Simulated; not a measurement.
Start from Ni in the fcc (Cu type) structure (space group Fm-3m, No. 225; a = 3.5206 Å; ferromagnetic; relaxed with 0.1 eV smearing). Axes: x, y, z lie along the cube axes.

All numbers come from Kohn–Sham DFT with the PBE functional, run with PAW and 420 eV plane waves, without spin-orbit coupling.

A first run, uniaxial strain ε_xx = +1.19 %, gives secant values C11 ≈ 270 GPa and C12 ≈ 150 GPa from its stress. A second run applies biaxial strain +0.90 %, plane normal [001], relaxed out of plane.

Q: What does linear elasticity predict for −ε⊥/ε∥ in the second run, and what does the run give?

A: Linear elasticity: 2 C12/C11 = 1.11. The run gives 1.16; any difference comes from nonlinear terms at these strains and numerical noise.

The magnetic state is the one reached from the starting moments; the real material's order can differ, and small cells can't hold many antiferromagnetic ones. No phonon test of stability was made.
